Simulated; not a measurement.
**A computed series for Zr: response to strain**

Start from Zr in the hcp (Mg type) structure (space group P6_3/mmc, No. 194; a = 3.244 Å, c = 5.158 Å; relaxed with 0.1 eV smearing). Axes: x lies along a and z along c of the hexagonal cell.

Strains are applied to the cell and any free atomic positions relax.

All numbers come from r2SCAN, no spin-orbit coupling.

Candidates:
(a) uniaxial strain ε_zz = +1.50 %
(b) uniaxial strain ε_zz = +2.00 %
(c) uniaxial strain ε_zz = +3.00 %
(d) uniaxial strain ε_zz = +2.50 %

Notes on the quantities. energy relative to the base: free energy F.

Order them by energy relative to the base, highest first.

(c) uniaxial strain ε_zz = +3.00 % (+10 meV/atom), (d) uniaxial strain ε_zz = +2.50 % (+7.4 meV/atom), (b) uniaxial strain ε_zz = +2.00 % (+4.7 meV/atom), (a) uniaxial strain ε_zz = +1.50 % (+2.7 meV/atom)

Stability against distortions was not tested. All final runs are without spin polarisation.
